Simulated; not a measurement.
The slab is Si(111) 1x1 surface, 6 top atoms, 3 bilayers, bottom bilayer H-capped and fixed, every top atom capped by H; cell 11.5 x 6.6 Å; two neighbouring H replaced by SH; about 7 Å thick over the host's atoms, 18 atoms held. Level of theory: PBE-D3(BJ) (plane waves to 420 eV, PAW). Sampling: 1x2x1 k points. The slab states were run without spin polarisation. A thicker slab, a larger cell or a denser mesh can move such energies by a tenth of an eV or more. Energies are static: no zero-point or thermal part. Each state was relaxed from one prepared geometry.

One TMB a cell is brought to Si(111):H with two SH. Relaxed result near the molecule:

| atom | x (Å) | y (Å) | z (Å) |
|---|---|---|---|
| H(14) | 11.494 | 0.019 | 11.025 |
| H(29) | 3.860 | 0.029 | 11.030 |
| H(44) | 7.658 | 0.003 | 10.999 |
| H(45) | 9.601 | 3.383 | 11.009 |
| H(47) | 5.846 | -2.159 | 11.907 |
| B(a0) | 7.565 | 1.158 | 14.065 |
| C(a1) | 6.966 | 2.287 | 14.979 |
| H(a2) | 5.869 | 2.310 | 15.022 |
| H(a3) | 7.314 | 2.071 | 16.007 |
| H(a4) | 7.343 | 3.293 | 14.745 |
| C(a5) | 9.006 | 1.322 | 13.460 |
| H(a6) | 9.656 | 2.018 | 14.010 |
| H(a7) | 9.542 | 0.379 | 13.284 |
| H(a8) | 8.855 | 1.775 | 12.461 |
| C(a9) | 6.697 | -0.118 | 13.744 |
| H(a10) | 6.113 | -0.462 | 14.611 |
| H(a11) | 5.943 | 0.183 | 12.993 |
| H(a12) | 7.261 | -0.967 | 13.332 |

### Question
What is the adsorption energy against the free TMB and the slab before, and how much of it is dispersion?

### Answer
-0.35 eV (negative: bound); the D3 term gives -0.36 eV of it. Its closest contacts to the rest of the cell: H(a8)...H(45) 2.29 Å, H(a12)...H(47) 2.34 Å, H(a12)...H(44) 2.56 Å.

Here TMB is trimethylboron.
